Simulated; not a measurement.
Cell and atoms of molten Si12B24N40: The frame is taken from the liquid, at a set temperature of 3300 K (mean kinetic temperature of the stretch 3214 K), run with the CHGNet potential and a short-range wall. N atoms were pushed apart under 1.9 Å during the dynamics, to hinder bonds among them. The volume is set by the preparation, not predicted. It is a model cell: composition and starting density were chosen by hand, and all elements were melted together. The stretch lasted under a few ps.

```
CELL_PARAMETERS angstrom
      9.70708     0.00000     0.00000
      0.00000     9.70708     0.00000
      0.00000     0.00000     9.70708
ATOMIC_POSITIONS crystal
  Si 0.19496 0.79334 0.03715
  Si 0.37733 0.19559 0.36475
  Si 0.32761 0.52881 0.23966
  Si 0.42303 0.77974 0.44210
  Si 0.78535 0.95774 0.23291
  Si 0.99850 0.86112 0.37457
  Si 0.00649 0.67516 0.60822
  Si 0.66880 0.10877 0.43842
  Si 0.03926 0.38961 0.30248
  Si 0.59130 0.33310 0.87757
  Si 0.62660 0.62128 0.52164
  Si 0.73095 0.85805 0.73141
  B  0.65772 0.82017 0.02110
  B  0.86899 0.48116 0.61403
  B  0.54001 0.07857 0.16730
  B  0.36133 0.05138 0.73624
  B  0.79663 0.00917 0.94954
  B  0.61937 0.32710 0.56805
  B  0.41675 0.28063 0.10337
  B  0.65474 0.48513 0.06389
  B  0.96014 0.95166 0.61928
  B  0.09352 0.39504 0.95575
  B  0.20907 0.67007 0.48481
  B  0.53950 0.89552 0.62145
  B  0.63544 0.69674 0.23528
  B  0.29150 0.07363 0.92894
  B  0.06025 0.12742 0.95820
  B  0.81456 0.31810 0.37827
  B  0.01274 0.43969 0.76996
  B  0.48961 0.66732 0.07146
  B  0.22851 0.94896 0.28340
  B  0.90849 0.21479 0.66381
  B  0.20171 0.92592 0.56441
  B  0.43720 0.18993 0.94426
  B  0.48688 0.86738 0.87171
  B  0.41638 0.43138 0.51978
  N  0.73858 0.25913 0.48298
  N  0.93598 0.08550 0.67906
  N  0.86416 0.82681 0.62966
  N  0.80957 0.59504 0.60716
  N  0.62959 0.31475 0.71756
  N  0.56538 0.53465 0.16567
  N  0.01909 0.57654 0.72678
  N  0.33629 0.91801 0.91262
  N  0.64722 0.07096 0.26044
  N  0.33849 0.16877 0.83486
  N  0.75478 0.87661 0.89726
  N  0.48783 0.95686 0.74007
  N  0.88810 0.32174 0.26438
  N  0.26398 0.08556 0.27639
  N  0.32666 0.65344 0.08385
  N  0.43922 0.35362 0.96760
  N  0.53130 0.76200 0.95751
  N  0.29058 0.02632 0.61314
  N  0.91813 0.07920 0.02286
  N  0.31075 0.63001 0.35574
  N  0.94066 0.35771 0.65739
  N  0.42551 0.09595 0.49949
  N  0.08271 0.32222 0.85542
  N  0.74680 0.77155 0.12987
  N  0.55870 0.44053 0.49645
  N  0.07157 0.92374 0.52265
  N  0.21599 0.40586 0.37238
  N  0.52074 0.78476 0.30308
  N  0.41677 0.31654 0.23128
  N  0.11528 0.84675 0.25048
  N  0.15136 0.03958 0.97213
  N  0.28069 0.79131 0.52293
  N  0.58535 0.75983 0.59871
  N  0.10106 0.39972 0.10581
  N  0.32196 0.33912 0.46941
  N  0.05498 0.68859 0.44334
  N  0.70298 0.40011 0.97035
  N  0.86338 0.90169 0.36712
  N  0.52757 0.16544 0.06161
  N  0.65973 0.99043 0.58531
```

The numbers are results of PBE, scalar-relativistic without spin-orbit coupling (plane waves to 420 eV, PAW), not measurements. Sampling: the zone centre alone; Fermi-Dirac width 0.1 eV; no spin polarisation.

Question: What static pressure (without the ions' kinetic part) does the frame have on this sampling and cutoff?

Answer: 46.0 kbar

Question: List the forces that the calculation returns.

Answer: 
```csv
atom,Fx,Fy,Fz
Si1,1.35,0.22,-0.27
Si2,-2.34,0.00,-1.10
Si3,-0.66,-6.81,-7.37
Si4,2.13,-2.38,-4.17
Si5,-0.61,-2.32,-3.47
Si6,19.49,-7.58,2.31
Si7,-6.19,5.50,-3.36
Si8,-3.85,-4.51,3.48
Si9,5.63,0.89,-4.43
Si10,-2.30,0.41,-2.57
Si11,4.42,-3.63,-1.41
Si12,0.15,1.90,-5.14
B13,2.58,-2.04,-2.86
B14,2.80,-6.00,1.83
B15,1.15,-0.24,1.49
B16,0.84,-0.77,-0.29
B17,6.19,1.40,2.09
B18,2.16,-0.79,4.13
B19,3.36,1.92,-4.91
B20,-0.32,-1.54,0.16
B21,-2.00,0.73,0.47
B22,1.22,4.40,14.29
B23,-0.39,0.61,-6.27
B24,2.84,3.76,-1.72
B25,-2.02,1.59,0.07
B26,-4.43,-8.04,0.57
B27,-8.57,2.93,0.79
B28,-0.59,-0.97,0.10
B29,1.59,-3.69,-1.59
B30,-5.36,-1.01,-0.62
B31,-3.36,0.83,-1.78
B32,1.14,0.39,0.10
B33,4.59,-1.03,-0.26
B34,0.14,3.01,-1.19
B35,-7.52,3.31,-1.02
B36,0.38,-0.53,-2.02
N37,0.09,1.36,-0.30
N38,-0.40,-0.74,-0.28
N39,5.56,0.84,0.93
N40,-6.62,2.40,-3.63
N41,-0.89,-0.53,-3.06
N42,1.05,6.03,-0.91
N43,2.98,-4.05,6.31
N44,2.32,-1.01,1.46
N45,1.61,-1.03,1.47
N46,2.06,0.15,-2.08
N47,-0.93,2.53,3.27
N48,0.05,-1.89,3.83
N49,-1.14,0.14,1.40
N50,0.74,-1.93,0.41
N51,2.82,-0.70,1.38
N52,-1.64,-0.99,0.39
N53,4.07,-1.50,3.20
N54,-0.93,2.53,1.04
N55,-4.65,-1.44,-3.27
N56,-0.05,5.38,9.97
N57,-2.04,1.12,-0.60
N58,2.51,-1.20,0.43
N59,-1.45,-3.17,-7.76
N60,-3.03,1.30,2.97
N61,-1.31,3.09,1.02
N62,-3.10,2.19,0.97
N63,-1.62,-1.41,-0.30
N64,3.83,-0.62,-1.22
N65,-1.43,2.12,4.49
N66,5.34,2.82,-2.23
N67,5.84,-0.72,0.89
N68,-3.02,2.61,4.47
N69,-1.81,-0.59,1.65
N70,0.38,1.03,0.57
N71,-4.10,1.67,-0.49
N72,1.44,-3.16,1.05
N73,4.26,3.07,3.26
N74,-18.91,6.44,-1.80
N75,-1.85,-2.91,-2.02
N76,0.29,0.87,-0.98
```
(forces in eV/Å)
